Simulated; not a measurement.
Output of an unnamed-code run (abridged):

```
WARN dft: RAYON_NUM_THREADS=1 ignored (pool sized by the plan → 1); use --threads N
Pseudopotentials: kind: paw
Pseudopotential: Ba, paw, valence charge 10
Pseudopotential: S, paw, valence charge 6
Crystal: 8 atoms, lattice volume = 205.598 Å³
Basis set: ecut = 420 eV, 4003 PW (Γ)
Bands: 36, of which v1, the nominal top of the filled ones, is band 28 counted from 1 (27 counted from 0)
Symmetry: 4 space group operations
Space group: Cmm2 (ITA 35), of the structure as read, at distance tolerance 5.9e-5 Å
k-points: 12 of 45 (time reversal used)
PAW frozen core: Ba, regenerated for the run's functional, and the local potential with it
PAW frozen core: S, regenerated for the run's functional, and the local potential with it
Initial density: superposition of atomic densities (neutral atoms: chi_scale 0, normalization atom), corrected by the library's trained network
Initial wavefunctions: pseudopotential atomic-orbital guess
Eigensolver: davidson
Functional: x = slater, c = lda
SCF iter   1: F=—  HF=-16785.475847 eV  |F-HF|=—  |Δ(HF+E_count)|=         —  Δρ=5.83e-3  dr2=7.92e-2  ethr=1.77e-3  ⟨swp⟩=9.6  Hψ=2485  notcnv=0
all-band conjugate gradients solve this SCF's bands
preconditioner: auto → Resta (q_TF=auto, 2.197 Å⁻¹)
SCF iter   2: F=—  HF=-16785.457827 eV  |F-HF|=—  |Δ(HF+E_count)|=   1.80e-2  Δρ=3.04e-3  dr2=1.83e-2  ethr=1.41e-4  ⟨swp⟩=2.5  Hψ=704  notcnv=0  defer=44
SCF iter   3: F=—  HF=-16785.453486 eV  |F-HF|=—  |Δ(HF+E_count)|=   4.34e-3  Δρ=6.20e-4  dr2=9.11e-4  ethr=3.27e-5  ⟨swp⟩=3.1  Hψ=579  notcnv=0  defer=44
SCF iter   4: F=—  HF=-16785.453385 eV  |F-HF|=—  |Δ(HF+E_count)|=   1.00e-4  Δρ=1.65e-4  dr2=5.37e-5  ethr=1.63e-6  ⟨swp⟩=2.0  Hψ=564  notcnv=0  defer=44
SCF iter   5: F=—  HF=-16785.453392 eV  |F-HF|=—  |Δ(HF+E_count)|=   6.56e-6  Δρ=3.13e-5  dr2=2.17e-6  ethr=9.59e-8  ⟨swp⟩=2.6  Hψ=698  notcnv=0  defer=44
SCF iter   6: F=—  HF=-16785.453392 eV  |F-HF|=—  |Δ(HF+E_count)|=   6.78e-7  Δρ=7.22e-6  dr2=1.26e-7  ethr=3.87e-9  ⟨swp⟩=2.7  Hψ=664  notcnv=0  defer=44
SCF iter   7: F=-16785.453392 eV  HF=-16785.453392 eV  |F-HF|=6.73e-10  |Δ(HF+E_count)|=   2.73e-8  Δρ=1.40e-6  dr2=5.11e-9  ethr=1.79e-10  ⟨swp⟩=11.4  Hψ=2032  notcnv=0
SCF 1 converged in 7 iterations: F = -16785.453392 eV  dr2 = 5.11e-9
SCF converged after 7 iterations
Free energy (F): -16785.453392 eV
Harris-Foulkes:  -16785.453392 eV  (|F-HF|=6.73e-10)
Internal energy: -16785.453392 eV  (E = F + TS)
E sigma→0 (E₀):  -16785.453392 eV
Fermi energy:    7.143162 eV
--- Per-component energies (eV) ---
  E_band       = -124.379028
  E_kinetic    = 978.439114
  E_local      = -1258.044622  (includes V_loc(G=0)·N_el)
  E_nonlocal   = 297.268653
  E_hartree    = 383.167771
  E_xc         = -911.314247
  E_vxc        = -798.183660  (∫ρ·V_xc dr)
  E_paw        = -13527.806756  (= ΣΔE_a)
  E_vpaw       = -110.194106  (= ΣTr[D̂ρ^β])
  E_aug_tail   = 0.000004  (compensation charges beyond the density's cutoff)
  E_ewald      = -2748.647526
  E_core_change = 1.484216  (= ΣΔE_core)
  E_smearing   = -0.000000  (= −TS)
  E_closure    = -0.000000  (closes the sum)
  Σ components = -16785.453392   (vs F -16785.453392, Δ=0.00e0)
--- Forces (eV/Å), atoms counted from 1 ---
  atom   1  Ba     0.00000000    -0.00000000     0.00251895
  atom   2  Ba    -0.00000000     0.00000000     0.00251895
  atom   3  S      0.26894005    -0.26894005     0.30005054
  atom   4  S     -0.08056544    -0.08056544    -0.02380638
  atom   5  S     -0.26894005     0.26894005     0.30005054
  atom   6  S      0.08056544     0.08056544    -0.02380638
  atom   7  S      0.00000000    -0.00000000    -0.62950618
  atom   8  S      0.00000000    -0.00000000     0.07196609
  max |Σ_I F_I| component: 1.39e-5 eV/Å
--- Stress (GPa, compression-positive) ---
       -3.736580      -0.414354       0.000000
       -0.414354      -3.736580      -0.000000
       -0.000000      -0.000000      -3.544128
  P = ⅓ Tr σ = -3.6724 GPa (-36.724 kbar)
  The stress holds the Pulay correction. Without it, at fixed plane waves, as pw.x and ABINIT print it: P = -3.6811 GPa
--- Band table (eV; the first three rows and the last of 12) ---
  k-point 0: bands = ["-20.5998", "-20.5875", "-9.2520", "-8.9735", "-6.9986", "-6.9475", "-5.8248", "-5.8215", "-5.5642", "-5.5402", "-5.0473", "-4.9943", "-3.2127", "-3.1240", "1.0127", "1.0536", "2.3008", "2.4136", "2.7883", "2.8408", "2.9457", [...]
  k-point 1: bands = ["-20.5888", "-20.5774", "-9.2284", "-8.9251", "-6.8507", "-6.7955", "-5.7926", "-5.7892", "-5.7551", "-5.7262", "-5.2125", "-5.1643", "-3.2631", "-3.0987", "0.9155", "0.9511", "1.6935", "2.2885", "2.6995", "2.7616", "3.3407", [...]
  k-point 2: bands = ["-20.5710", "-20.5610", "-9.1937", "-8.8432", "-6.5014", "-6.4296", "-6.0085", "-6.0034", "-5.7496", "-5.7440", "-5.5836", "-5.5554", "-3.3616", "-3.1423", "0.7723", "0.8013", "1.2391", "2.1526", "2.5556", "2.6304", "3.9857", [...]
  k-point 11: bands = ["-20.5671", "-20.5646", "-9.1111", "-8.9439", "-6.7154", "-6.6704", "-5.8262", "-5.7869", "-5.7840", "-5.7096", "-5.4765", "-5.3660", "-3.4188", "-3.2837", "0.7485", "0.8532", "1.5849", "1.8577", "2.6294", "2.7309", "3.9336", [...]
```

The structure:

```xyz
8
Lattice="6.9728 0.0000 0.0000 0.0000 6.9728 0.0000 0.0000 0.0000 4.2287" Properties=species:S:1:pos:R:3 pbc="T T T"
Ba     3.4864     3.4864     0.0000
Ba     0.0000     0.0000     0.0000
S      4.7267     5.7325     2.0094
S      5.7325     2.2461     2.2192
S      2.2461     1.2403     2.0094
S      1.2403     4.7267     2.2192
S      3.4864     0.0000     0.9444
S      0.0000     3.4864     3.3343
```

**Question.** Reconstruct the input of this run.

**Answer.** Other spellings and defaults could give the same log, and not every line can be read from it. The input that was run (DFT, LDA (PW92), plane waves, default PAW files made with PBE):

Unnamed-code input:
```yaml
# BaS3
crystal:
  lattice:
    - [6.972816, 0.000000, 0.000000]
    - [0.000000, 6.972816, 0.000000]
    - [0.000000, 0.000000, 4.228658]
  atoms:
    - { symbol: Ba, position: [0.500000, 0.500000, 0.000000] }
    - { symbol: Ba, position: [0.000000, 0.000000, 0.000000] }
    - { symbol: S, position: [0.677880, 0.822120, 0.475190] }
    - { symbol: S, position: [0.822120, 0.322120, 0.524810] }
    - { symbol: S, position: [0.322120, 0.177880, 0.475190] }
    - { symbol: S, position: [0.177880, 0.677880, 0.524810] }
    - { symbol: S, position: [0.500000, 0.000000, 0.223334] }
    - { symbol: S, position: [0.000000, 0.500000, 0.788490] }
basis:
  ecutwfc: 420.0
kpoints:
  mp_grid: { grid: [3, 3, 5] }
hamiltonian:
  xc: lda
  pseudopotentials: { kind: paw }
scf:
  occupations: { method: fermi_dirac, width: 0.01 }
output:
  forces: true
  eigenvalues: true
  stress: true
```

The starting cell comes from a database of computed structures (which also holds hypothetical and non-ambient phases and stackings), without a prior relaxation at this level. Its lattice was rescaled by up to half a per cent. One atom was moved a little off its site on purpose. With a pressure of about -4 GPa the cell is away from its equilibrium volume at this level. The unnamed code's pressure includes its estimate of the finite-basis (Pulay) stress.

The unnamed code is an electronic-structure program.
